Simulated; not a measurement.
# Sn vacancy (monolayer 1T SnS2 host)

Level of theory: PBE, PAW (plane waves to 420 eV). A supercell of 48 sites (4×4×1 repeats of a cell of 3 atoms) was used; the energies come from a 3×3×1 Γ-centred sampling of its zone. Site at the start: the Sn site. These values are not converged in cell size to better than tenths of an eV. Spin–orbit coupling is left out. Each state is the lowest found from its start.

Formation energies E_f are those of the neutral cell. Chemical conditions: S-rich (Δμ(Sn) = -1.21 eV; only phases computed here count, gases as isolated molecules at 0 K); Sn-richest allowed (Δμ(Sn) = -0.72 eV, bounded by orthorhombic SnS; only phases computed here count, gases as isolated molecules at 0 K). Reference phases: Sn: beta tin; S: isolated S8 molecule.

| charge | moment (μB) | point group | largest move off a lattice site (Å) | E_f, S-rich (eV) | E_f, Sn-richest allowed (eV) | above the lowest spin state (eV) |
|---|---|---|---|---|---|---|
| 0 | 4.0 | C2h | 0.48 | 4.86 | 5.34 | 0.00 |
| 0 | not spin-polarised | – | 0.18 | 5.34 | 5.82 | 0.48 |

Point groups are those of the whole cell at tolerances of 0.03 and 0.1 Å ("near" where only the looser one holds); none is given for unsettled states.

Starting moments that weren't kept: charge 0 began with 2 μB and ended with 4.0.

All states together cost around 6 core-hours (rough).
